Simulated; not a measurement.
**Worked example: self-consistent single point of Fe3Si (I4mm, 4 atoms in the cell) in the unnamed code**

Level of theory: PBEsol, default PAW files made with PBE (plane waves; the unnamed code).

The input file:

Unnamed-code input:
```yaml
# Fe3Si
crystal:
  lattice:
    - [0.00000000, 2.79962700, 2.79962700]
    - [2.79962700, 0.00000000, 2.79962700]
    - [2.79962700, 2.79962700, 0.00000000]
  atoms:
    - { symbol: Fe, position_ang: [4.19944050, 4.19944050, 4.19944050], spin: 4.0 }
    - { symbol: Fe, position_ang: [1.39981350, 1.39981350, 1.39981350], spin: 4.0 }
    - { symbol: Fe, position_ang: [2.79962700, 2.79962700, 2.84962834], spin: 4.0 }
    - { symbol: Si, position_ang: [0.00000000, 0.00000000, 0.00000000] }
basis:
  ecutwfc: 30.9 Ry
kpoints:
  mp_grid: { grid: [6, 6, 6] }
hamiltonian:
  xc: pbesol
  pseudopotentials: { kind: paw }
magnetization:
  spin_polarized: true
scf:
  occupations: { method: gaussian, width: 0.0073 Ry }
output:
  forces: true
  eigenvalues: true
  stress: true
```

Output, abridged:

```
WARN dft: RAYON_NUM_THREADS=1 ignored (pool sized by the plan → 1); use --threads N
Pseudopotentials: kind: paw
Pseudopotential: Fe, paw, valence charge 16
Pseudopotential: Si, paw, valence charge 4
Crystal: 4 atoms, lattice volume = 43.886 Å³
Basis set: ecut = 420.4159175005146 eV, 869 PW (Γ), exchange–correlation on 54×54×54 points (8 copies of the dense FFT grid, shifted against one another)
Bands: 39, of which v1, the nominal top of the filled ones, is band 26 counted from 1 (25 counted from 0)
Symmetry: 8 space group operations
Space group: I4mm (ITA 107), of the structure as read, at distance tolerance 3.5e-5 Å
Magnetic group: BNS 107.227 (UNI 887), of the structure as read, at distance tolerance 3.5e-5 Å
k-points: 30 of 216 (time reversal used)
PAW frozen core: Fe, regenerated for the run's functional, and the local potential with it
PAW frozen core: Si, regenerated for the run's functional, and the local potential with it
Initial density: superposition of atomic densities (chi_scale 0.1, normalization cell)
Starting moments: Σ|m| = 12 μB on 3 of 4 sites
Initial wavefunctions: pseudopotential atomic-orbital guess
Eigensolver: davidson
Functional: x = pbesol(κ = 0.804, μ = 0.12345679012345678), c = pbesol(β = 0.046)
SCF iter   1: F=—  HF=-13970.681243 eV  |F-HF|=—  |Δ(HF+E_count)|=         —  Δρ=2.54e-1 (↑2.54e-1 ↓1.41e-1)  dr2=5.05e0  dr2_m=1.52e1  M=5.469 μB ∫|m|=5.764 μB  β_m=0.30  ethr=3.10e-3  ⟨swp⟩=6.2  Hψ=8765  notcnv=0  defer=3
Mixer restart at iter 1: flushing history
all-band conjugate gradients solve this SCF's bands
preconditioner: auto → Kerker (q_TF=auto, 2.807 Å⁻¹)
spin=Collinear: Kerker preconditioning applied to the charge; magnetization (m = ρ↑ − ρ↓) channel mixes plain (no charge-response kernel on spin).
SCF iter   2: F=—  HF=-13967.783093 eV  |F-HF|=—  |Δ(HF+E_count)|=    2.90e0  Δρ=1.40e-1 (↑1.40e-1 ↓1.17e-1)  dr2=4.83e-1  dr2_m=6.51e0  M=5.569 μB ∫|m|=5.934 μB  β_m=0.52  ethr=3.10e-3  ⟨swp⟩=2.8  Hψ=4265  notcnv=0  defer=234
SCF iter   3: F=—  HF=-13969.391738 eV  |F-HF|=—  |Δ(HF+E_count)|=    1.61e0  Δρ=5.27e-2 (↑5.27e-2 ↓3.74e-2)  dr2=1.69e-1  dr2_m=7.78e-1  M=5.308 μB ∫|m|=5.705 μB  β_m=0.59  ethr=9.30e-4  ⟨swp⟩=3.0  Hψ=4558  notcnv=0  defer=234
SCF iter   4: F=—  HF=-13969.586517 eV  |F-HF|=—  |Δ(HF+E_count)|=         —  Δρ=1.75e-2 (↑5.31e-3 ↓1.75e-2)  dr2=2.26e-1  dr2_m=2.54e-2  M=5.125 μB ∫|m|=5.556 μB  β_m=0.59  ethr=3.26e-4  ⟨swp⟩=2.8  Hψ=4427  notcnv=0  defer=248
Mixer restart at iter 4: flushing history
SCF iter   5: F=—  HF=-13969.562567 eV  |F-HF|=—  |Δ(HF+E_count)|=   2.40e-2  Δρ=1.16e-2 (↑1.16e-2 ↓7.25e-3)  dr2=3.67e-2  dr2_m=2.74e-2  M=5.060 μB ∫|m|=5.471 μB  β_m=0.72  ethr=3.26e-4  ⟨swp⟩=2.3  Hψ=3658  notcnv=0  defer=248
SCF iter   6: F=—  HF=-13969.544859 eV  |F-HF|=—  |Δ(HF+E_count)|=   1.77e-2  Δρ=6.90e-3 (↑2.30e-3 ↓6.90e-3)  dr2=2.79e-2  dr2_m=5.05e-3  M=5.036 μB ∫|m|=5.443 μB  β_m=0.80  ethr=7.05e-5  ⟨swp⟩=2.0  Hψ=4359  notcnv=0  defer=258
SCF iter   7: F=—  HF=-13969.540828 eV  |F-HF|=—  |Δ(HF+E_count)|=   4.03e-3  Δρ=3.55e-3 (↑3.55e-3 ↓1.96e-3)  dr2=9.18e-3  dr2_m=2.95e-4  M=5.007 μB ∫|m|=5.399 μB  β_m=0.83  ethr=5.37e-5  ⟨swp⟩=2.0  Hψ=3649  notcnv=0  defer=258
SCF iter   8: F=—  HF=-13969.541279 eV  |F-HF|=—  |Δ(HF+E_count)|=   4.50e-4  Δρ=2.32e-3 (↑2.32e-3 ↓8.81e-4)  dr2=3.02e-3  dr2_m=2.37e-4  M=5.003 μB ∫|m|=5.393 μB  β_m=0.69  ethr=1.77e-5  ⟨swp⟩=2.0  Hψ=3343  notcnv=0  defer=258
SCF iter   9: F=—  HF=-13969.540729 eV  |F-HF|=—  |Δ(HF+E_count)|=   5.50e-4  Δρ=2.75e-4 (↑2.75e-4 ↓1.80e-4)  dr2=1.59e-5  dr2_m=1.58e-5  M=5.012 μB ∫|m|=5.404 μB  β_m=0.84  ethr=5.81e-6  ⟨swp⟩=2.1  Hψ=3054  notcnv=0  defer=258
SCF iter  10: F=—  HF=-13969.540737 eV  |F-HF|=—  |Δ(HF+E_count)|=   8.48e-6  Δρ=1.31e-4 (↑8.46e-5 ↓1.31e-4)  dr2=1.60e-5  dr2_m=1.85e-6  M=5.010 μB ∫|m|=5.402 μB  β_m=0.81  ethr=3.06e-8  ⟨swp⟩=2.0  Hψ=3982  notcnv=0  defer=258
SCF iter  11: F=—  HF=-13969.540736 eV  |F-HF|=—  |Δ(HF+E_count)|=   1.48e-6  Δρ=6.39e-5 (↑2.69e-5 ↓6.39e-5)  dr2=2.62e-6  dr2_m=3.57e-7  M=5.011 μB ∫|m|=5.403 μB  β_m=0.90  ethr=3.06e-8  ⟨swp⟩=1.5  Hψ=2498  notcnv=0  defer=258
SCF iter  12: F=—  HF=-13969.540736 eV  |F-HF|=—  |Δ(HF+E_count)|=   1.56e-7  Δρ=1.61e-5 (↑5.13e-6 ↓1.61e-5)  dr2=2.11e-7  dr2_m=1.38e-8  M=5.012 μB ∫|m|=5.403 μB  β_m=0.93  ethr=5.04e-9  ⟨swp⟩=1.7  Hψ=2642  notcnv=0  defer=258
SCF iter  13: F=—  HF=-13969.540736 eV  |F-HF|=—  |Δ(HF+E_count)|=   1.16e-8  Δρ=9.68e-6 (↑5.94e-6 ↓9.68e-6)  dr2=6.57e-8  dr2_m=7.24e-9  M=5.012 μB ∫|m|=5.403 μB  β_m=0.97  ethr=4.06e-10  ⟨swp⟩=2.1  Hψ=3093  notcnv=0  defer=258
SCF iter  14: F=-13969.540736 eV  HF=-13969.540736 eV  |F-HF|=4.84e-8  |Δ(HF+E_count)|=   6.68e-9  Δρ=7.86e-6 (↑3.57e-6 ↓7.86e-6)  dr2=5.31e-8  dr2_m=3.17e-9  M=5.012 μB ∫|m|=5.403 μB  ethr=1.26e-10  ⟨swp⟩=7.2  Hψ=9288  notcnv=0
SCF 1 converged in 14 iterations: F = -13969.540736 eV  dr2 = 5.31e-8
SCF converged after 14 iterations
Magnetization: 5.0119 μB (28.5059 up, 23.4941 down)
Absolute magnetization: 5.4039 μB (∫|ρ↑−ρ↓|, with the PAW one-centre terms)
Spin contamination: 0.0781 ħ² per cell (⟨S²⟩ above its minimum at these occupations)
Per-site moments (μB) at R_I (Å): [(1.316059914447816, 0.9883614088343919), (1.3160599144478153, 0.9883614088343923), (2.508590275430379, 0.9883614088343919), (-0.05829318994660083, 1.0001260925373368)]
Free energy (F): -13969.540736 eV
Harris-Foulkes:  -13969.540736 eV  (|F-HF|=4.84e-8)
Internal energy: -13969.524766 eV  (E = F + TS)
E sigma→0 (E₀):  -13969.532751 eV
Entropy (-TS):   -0.015970 eV (-3.993 meV/atom)
Fermi energy:    18.134509 eV
--- Per-component energies (eV) ---
  E_band       = -612.037479
  E_kinetic    = 1106.243796
  E_local      = -7013.337781  (includes V_loc(G=0)·N_el)
  E_nonlocal   = 680.578395
  E_hartree    = 3007.696405
  E_xc         = -410.637821
  E_vxc        = -507.283291  (∫ρ·V_xc dr)
  E_paw        = -4502.892790  (= ΣΔE_a)
  E_vpaw       = -893.636857  (= ΣTr[D̂ρ^β])
  E_aug_tail   = 0.002580  (compensation charges beyond the density's cutoff)
  E_ewald      = -6837.746717
  E_core_change = 0.569166  (= ΣΔE_core)
  E_smearing   = -0.015970  (= −TS)
  E_closure    = 0.000000  (closes the sum)
  Σ components = -13969.540736   (vs F -13969.540736, Δ=0.00e0)
--- Forces (eV/Å), atoms counted from 1 ---
  atom   1  Fe     0.00000000    -0.00000000     0.19118819
  atom   2  Fe     0.00000000     0.00000000     0.19118819
  atom   3  Fe     0.00000000     0.00000000    -0.45799867
  atom   4  Si     0.00000000     0.00000000     0.07564052
  max |Σ_I F_I| component: 1.82e-5 eV/Å
--- Stress (GPa, compression-positive) ---
       -7.976894       0.000000      -0.000000
        0.000000      -7.976894       0.000000
       -0.000000       0.000000      -8.017736
  P = ⅓ Tr σ = -7.9905 GPa (-79.905 kbar)
  The stress holds the Pulay correction. Without it, at fixed plane waves, as pw.x and ABINIT print it: P = -8.0797 GPa
--- Band table (eV; the first three rows and the last of 60) ---
  k-point 0 ↑: bands = ["-70.2101", "-69.0105", "-68.9933", "-36.4056", "-36.4056", "-36.4048", "-35.2512", "-35.2512", "-35.2510", "-35.1740", "-35.1732", "-35.1732", "6.4634", "13.4732", "13.4814", "13.7269", "13.7269", "13.7453", "14.8280", [...]
  k-point 1 ↑: bands = ["-70.2096", "-69.0097", "-68.9946", "-36.4073", "-36.4071", "-36.4047", "-35.2463", "-35.2457", "-35.2415", "-35.1837", "-35.1779", "-35.1774", "6.8502", "13.2489", "13.2629", "13.3415", "14.2185", "14.2222", "14.7110", [...]
  k-point 2 ↑: bands = ["-70.2085", "-69.0071", "-68.9982", "-36.4100", "-36.4097", "-36.4049", "-35.2326", "-35.2320", "-35.2253", "-35.2025", "-35.1892", "-35.1885", "7.9025", "12.0947", "13.1985", "13.2023", "14.5435", "14.6226", "14.6273", [...]
  k-point 29 ↓: bands = ["-67.4661", "-67.4586", "-67.2675", "-33.8657", "-33.8657", "-33.7715", "-33.6739", "-33.6739", "-33.6677", "-33.5273", "-33.4205", "-33.4205", "9.4016", "11.6920", "14.2279", "14.4272", "15.2663", "15.2663", "16.3148", [...]
```

The run converged in 14 iterations.

The starting cell comes from a database of computed structures (which also holds hypothetical and non-ambient phases and stackings), without a prior relaxation at this level. Its lattice was rescaled by up to half a per cent. One atom was moved a little off its site on purpose. The magnetic order is the one reached from the typed start; others were not searched systematically. With a pressure of about -8 GPa the cell is away from its equilibrium volume at this level. The unnamed code's pressure includes its estimate of the finite-basis (Pulay) stress.
